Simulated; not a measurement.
# Point defects in C

Take a 28-atom supercell of C in the graphite type structure (space group P6_3/mmc, No. 194; a = 2.4581 Å, c = 6.5649 Å; layered, stacked along the Cartesian z axis) at its relaxed geometry as the base.

One neutral defect a cell, atoms relaxed at fixed cell without spin polarisation (a vacancy in graphite can carry a magnetic moment, which these runs leave out).

The values are results of PBEsol-D3(BJ), no SOC, earlier PAW set, not measurements.

Candidates:
(a) S on a C site
(b) C interstitial (started 1.75 Å from the nearest host atom)
(c) C vacancy

Question: Order them by largest displacement of a host atom from its site in the perfect cell, highest first.

Answer: (a) S on a C site (1.53 Å), (b) C interstitial (started 1.75 Å from the nearest host atom) (0.54 Å), (c) C vacancy (0.24 Å)

In (a) and (b) whole carbon layers also slid sideways during the relaxation, since graphite's layers are weakly bound. The displacements include this slide and so aren't a measure of the local distortion around the defect alone.

The cell is small, so the values are those of an ordered compound at a high defect concentration; dilute-limit values will differ.
